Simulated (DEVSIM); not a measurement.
Structure: TiN/Al2O3/p-Si capacitor, at 300 K.

```csv
layer (left to right),material,thickness (nm),Na (cm⁻³)
1,Al2O3,7.30,-
2,Si,1400,1.6e17
```

Metal gate on the left, work function 4.7 eV. Fixed charge at the semiconductor interface -7.4e10 cm⁻² (in units of +e); interface traps 2.4e10 cm⁻² eV⁻¹, uniform in energy, neutral level at 0.5 of the gap above the valence band.

This is a model device: material constants are rounded textbook-type values typed into the input, and sizes, dopings and lifetimes were drawn at random. Values at 300 K.

```csv
parameter,Al2O3,Si
gap (eV),6.8,1.124
affinity (eV),1.35,4.05
permittivity,9,11.7
Nc (cm⁻³),-,2.86e19
Nv (cm⁻³),-,3.1e19
```

DEVSIM, 1D Poisson equation in equilibrium, Boltzmann statistics, complete ionisation; no quantum confinement or tunnelling. Metal contacts follow the ideal Schottky-Mott rule: no Fermi-level pinning, no interface dipoles.

Base results: threshold voltage (band bending 2φF) (V) 0.72; minimum of the low-frequency capacitance (μF/cm²) 0.125; flat-band voltage (V) -0.33.

Problem. What follows from this one change: substrate doping 1.6e+17 → 8e+16 cm^-3?

Solution. threshold voltage (band bending 2φF) 0.72 → 0.64 V; minimum of the low-frequency capacitance 0.125 → 0.0955 μF/cm²; flat-band voltage -0.33 → -0.31 V.

Problem. What follows from this one change: interface trap density 2.4e+10 → 1e+11 cm^-2 eV^-1?

Solution. threshold voltage (band bending 2φF) little changed (0.73 V); minimum of the low-frequency capacitance 0.125 → 0.135 μF/cm²; flat-band voltage little changed (-0.33 V).

Problem. What follows from this one change: fixed charge -7.4e+10 → -2.834e+12 cm^-2?

Solution. threshold voltage (band bending 2φF) 0.72 → 1.13 V; minimum of the low-frequency capacitance little changed (0.125 μF/cm²); flat-band voltage -0.33 → 0.08 V.
